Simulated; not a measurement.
Starting geometry of a relaxation of a model of amorphous Si14B14C14N28, as a machine-learned potential (CHGNet) left it. It is a model cell: composition and starting density were chosen by hand, and all elements were melted together.

```xyz
70
Lattice="9.4851 0.0000 0.0000 0.0000 9.4851 0.0000 0.0000 0.0000 9.4851" Properties=species:S:1:pos:R:3 pbc="T T T"
Si     4.7031     4.1369     0.5451
Si     8.8007     2.0430     6.2095
Si     2.7686     6.9403     6.4045
Si     1.4540     8.4474     3.4942
Si     4.3906     8.3104     1.6688
Si     5.2859     2.4406     5.1476
Si     1.3688     5.4576     3.8710
Si     5.9988     1.5214     0.0605
Si     1.8294     3.6289     1.3912
Si     1.8532     2.0748     7.8757
Si     8.8944     6.5600     5.5763
Si     6.7336     5.6182     4.4553
Si     5.8552     7.2706     6.7700
Si     8.7522     0.5877     8.6825
B      1.3261     2.0772     4.0832
B      6.6820     0.3447     5.3689
B      2.3216     8.6682     7.7937
B      3.2549     4.1339     8.3239
B      5.9534     6.0813     1.8791
B      2.3341     6.5430     1.4456
B      5.9983     0.9232     2.9151
B      0.4461     7.3820     8.1178
B      7.9813     7.2519     8.2182
B      4.0844     5.5630     5.1995
B      5.2463     6.5547     9.0950
B      5.8434     3.3902     2.4266
B      2.4156     0.4794     5.6251
B      3.4749     3.2577     2.9638
C      2.9528     1.7638     6.3909
C      2.7390     6.3842     9.3285
C      7.2531     1.1173     6.6820
C      2.0363     7.1217     8.2408
C      6.8005     8.3669     4.7595
C      3.4219     0.6263     9.4599
C      0.3623     2.3945     1.1145
C      7.1118     7.1418     5.4952
C      9.4747     4.1983     4.5000
C      4.8982     3.5842     3.7382
C      4.2267     2.3051     6.6243
C      4.4108     3.1482     7.8063
C      3.8917     5.5090     8.9713
C      6.3652     8.0499     3.4417
N      6.5410     6.6903     3.0515
N      6.1631     1.2230     4.3388
N      5.7005     8.9790     2.6301
N      0.1291     2.7896     4.7781
N      6.1236     1.9806     1.8769
N      1.6728     0.5726     4.3460
N      7.1158     0.9748     8.1474
N      2.0349     3.5287     8.8754
N      2.4303     0.3909     8.7082
N      8.9075     8.3392     8.7544
N      5.2774     6.9978     0.9878
N      3.5672     3.3793     1.5473
N      2.7616     7.8258     2.2404
N      9.1861     1.4983     0.6584
N      6.5238     6.9091     8.3110
N      1.7334     5.4175     2.1226
N      0.5615     7.0679     4.2943
N      9.0079     6.5263     7.3394
N      6.0052     4.6170     1.5722
N      0.2456     1.5155     7.5542
N      2.4448     8.6944     6.3663
N      4.5636     0.2534     0.4070
N      8.3869     4.9003     4.9293
N      5.2959     2.9576     8.8623
N      2.6287     5.6728     5.1176
N      4.4461     6.5414     6.2299
N      5.0996     4.8865     4.4158
N      2.0970     2.9606     3.2737
```

Computed with PBE, scalar-relativistic without spin-orbit coupling (plane waves to 420 eV, PAW). Sampling: the zone centre alone; Fermi-Dirac width 0.02 eV; no spin polarisation. The cell is held.

Neighbours within Si-Si 2.60 Å, Si-B 2.28 Å, Si-C 2.19 Å, Si-N 2.16 Å, B-B 1.97 Å, B-C 1.87 Å, B-N 1.76 Å, C-C 1.78 Å, C-N 1.68 Å, N-N 1.70 Å count as bonded. Two cations that share two anions don't count as bonded, nor two that share one unless they lie closer than Si-Si 2.38 Å, Si-B 2.09 Å, Si-C 2.00 Å, B-B 1.80 Å, B-C 1.71 Å, C-C 1.63 Å.

Q: What does the relaxation do?

A: The energy falls by 120 meV/atom in 51 steps, and the largest force component goes from 2.40 to 0.029 eV/Å. Self-consistency was reached. Stress components of up to 5.5 GPa stay. Mean coordination at one set of cut-offs (metal atoms count anions alone where O, N, F or Cl are present): Si 3.86 to 3.79, B 3.07 to 2.93, C 3.14 to 3.29, N 2.96 to 2.86. A later run seeded with moments lost them.

Q: Which 6 atoms move most, and how (Å, apart from the cell's own change and a common shift)?

A: 
```tsv
atom	dx	dy	dz
Si4	-1.76	0.07	-0.06
N49	0.25	-0.27	1.27
C31	0.00	0.40	-1.08
N48	-0.72	0.51	0.62
N44	-0.87	-0.47	0.02
C40	-0.18	-0.73	0.49
```
